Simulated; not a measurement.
Convergence series on TaSe₂ (P6_3/mmc, 6 atoms in the cell)

```
CELL_PARAMETERS angstrom
      3.43000     0.00000     0.00000
     -1.71500     2.97047     0.00000
      0.00000     0.00000    12.71000
ATOMIC_POSITIONS crystal
  Ta 0.00000 0.00000 0.25000
  Ta 0.00000 0.00000 0.75000
  Se 0.33333 0.66667 0.11800
  Se 0.66667 0.33333 0.61800
  Se 0.33333 0.66667 0.38200
  Se 0.66667 0.33333 0.88200
```

Method: LDA (PW92), default PAW files made with PBE (plane waves).

The starting cell comes from a database of published, mostly measured structures (it also holds non-ambient and calculated ones), without a prior relaxation at this level. Spin polarisation is off. In the base run, with a pressure of about -4 GPa the cell is away from its equilibrium volume at this level. The program's pressure includes its estimate of the finite-basis (Pulay) stress.

Held fixed: hamiltonian.xc = lda; hamiltonian.pseudopotentials = {kind: paw} (the program's default PAW files); scf.occupations.method = cold; scf.occupations.width = 0.272 eV.

ΔF is the free energy per atom less that of the last row (27 27 7).

```tsv
kpoints.mp_grid.grid	ΔF (meV/atom)	pressure (GPa)	largest force (eV/Å)	k-points	iterations
1 1 1	3286.0	17.48	4.753	1	17
2 2 1	385.9	-1.85	1.140	2	7
3 3 1	21.9	-3.60	0.779	3	8
4 4 1	34.4	-3.32	0.330	4	7
5 5 2	-2.5	-3.96	0.415	10	7
6 6 2	-1.06	-3.97	0.368	14	7
8 8 2	1.73	-3.96	0.371	20	7
9 9 2	1.02	-4.00	0.380	24	7
11 11 3	0.26	-4.00	0.376	32	7
12 12 3	0.32	-4.00	0.379	38	7
15 15 4	0.04	-4.01	0.377	81	7
17 17 4	0.03	-4.01	0.377	99	7
22 22 5	-0.01	-4.01	0.375	156	7
27 27 7	0.00	-4.01	0.374	300	7
```

Pressure within 1 GPa of the last row: from kpoints.mp_grid.grid = 3 3 1 on; the one before it is off by 2.2 GPa. The value it settles on is -4.0 GPa at this level of theory and with the other settings as held.

Largest force within 0.02 eV/Å of the last row: from kpoints.mp_grid.grid = 6 6 2 on; the one before it is off by 0.042 eV/Å. The value it settles on is 0.374 eV/Å at this level of theory and with the other settings as held.

Keys are those of the program.
